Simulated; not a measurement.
Input and output of a self-consistent single point for HfTeSe (P3m1, 3 atoms in the cell) (unnamed code).

Computed with PBEsol, default PAW files made with PBE (plane waves; the unnamed code).

```
CELL_PARAMETERS angstrom
      3.86459     0.00000     0.00000
     -1.93230     3.34683     0.00000
      0.00000     0.00000     6.73573
ATOMIC_POSITIONS crystal
  Hf 0.00000 0.00000 0.98919
  Te 0.66667 0.33333 0.25072
  Se 0.33333 0.66667 0.76752
```

Reference input (self-consistent single point, DFT, PBEsol, plane waves, default PAW files made with PBE): basis.ecutwfc = 420 eV; kpoints.mp_grid.grid = 10 10 5; hamiltonian.xc = pbesol; hamiltonian.pseudopotentials = {kind: paw} (the program's default PAW files); scf.occupations.method = fermi_dirac; scf.occupations.width = 0.1 eV. This run's input differs from it in these lines:

Unnamed-code input:
```diff
@@ -13,3 +13,3 @@
 kpoints:
-  mp_grid: { grid: [10, 10, 5] }
+  mp_grid: { grid: [12, 12, 6] }
 hamiltonian:
@@ -18,3 +18,3 @@
 scf:
-  occupations: { method: fermi_dirac, width: 0.1 eV }
+  occupations: { method: tetrahedron }
 output:
```

The program printed (abridged):

```
SCF iter   1: F=—  HF=-27926.878303 eV  |F-HF|=—  |Δ(HF+E_count)|=         —  Δρ=3.07e-3  dr2=1.60e-2  ethr=1.77e-3  ⟨swp⟩=6.1  Hψ=13252  notcnv=0
all-band conjugate gradients solve this SCF's bands
preconditioner: auto → Kerker (q_TF=auto, 2.549 Å⁻¹)
SCF iter   2: F=—  HF=-27926.875357 eV  |F-HF|=—  |Δ(HF+E_count)|=   2.95e-3  Δρ=1.64e-3  dr2=4.83e-3  ethr=2.75e-5  ⟨swp⟩=2.0  Hψ=5840  notcnv=0  defer=130
SCF iter   3: F=—  HF=-27926.874817 eV  |F-HF|=—  |Δ(HF+E_count)|=   5.41e-4  Δρ=5.70e-4  dr2=8.24e-4  ethr=8.32e-6  ⟨swp⟩=2.0  Hψ=4382  notcnv=0  defer=130
   [... lines left out ...]
SCF iter   8: F=—  HF=-27926.874897 eV  |F-HF|=—  |Δ(HF+E_count)|=   1.48e-6  Δρ=1.13e-5  dr2=3.77e-7  ethr=4.06e-9  ⟨swp⟩=2.5  Hψ=4608  notcnv=0  defer=130
SCF iter   9: F=-27926.874899 eV  HF=-27926.874899 eV  |F-HF|=9.82e-10  |Δ(HF+E_count)|=   1.35e-6  Δρ=5.36e-6  dr2=6.60e-8  ethr=1.72e-10  ⟨swp⟩=7.7  Hψ=14312  notcnv=0
the band table was not solved further: it holds the bands as the self-consistency loop left them (on a frozen-density pass, as that pass's own solve left …
SCF 1 converged in 9 iterations: F = -27926.874899 eV  dr2 = 6.60e-8
Stability not checked (fill_not_monotonic)
Free energy (F): -27926.874899 eV
Internal energy: -27926.874883 eV  (E = F + TS)
E sigma→0 (E₀):  -27926.874899 eV
Entropy (-TS):   -0.000015 eV (-0.005 meV/atom)
Fermi energy:    10.319307 eV
--- Forces (eV/Å), atoms counted from 1 ---
  atom   1  Hf    -0.00000000    -0.00000000    -0.73675406
  atom   2  Te     0.00000000     0.00000000     0.55857345
  atom   3  Se     0.00000000    -0.00000000     0.17837331
--- Stress (GPa, compression-positive) ---
       -1.160953       0.000000       0.000000
       -0.000000      -1.160953       0.000000
        0.000000      -0.000000       0.542201
  P = ⅓ Tr σ = -0.5932 GPa (-5.932 kbar)
  The stress holds the Pulay correction. Without it, at fixed plane waves, as pw.x and ABINIT print it: P = -0.6210 GPa
```

The run converged in 9 iterations. Against the reference run the free energy rises by 2.4 meV/atom, the pressure goes from -0.70 to -0.59 GPa and the largest force goes from 0.772 to 0.737 eV/Å. The rise in free energy comes from the reference's smearing (its -TS term): extrapolated to zero width, both runs give -27926.875 eV. Bands are partly filled here, and with tetrahedron occupations the forces and stress then need not agree with the energy, so their shifts aren't a pure gain in convergence. A smearing scheme is the safer choice for them.

The starting cell comes from a database of computed structures (which also holds hypothetical and non-ambient phases and stackings), without a prior relaxation at this level. Its lattice was rescaled by up to half a per cent. One atom was moved a little off its site on purpose. The unnamed code's pressure includes its estimate of the finite-basis (Pulay) stress.
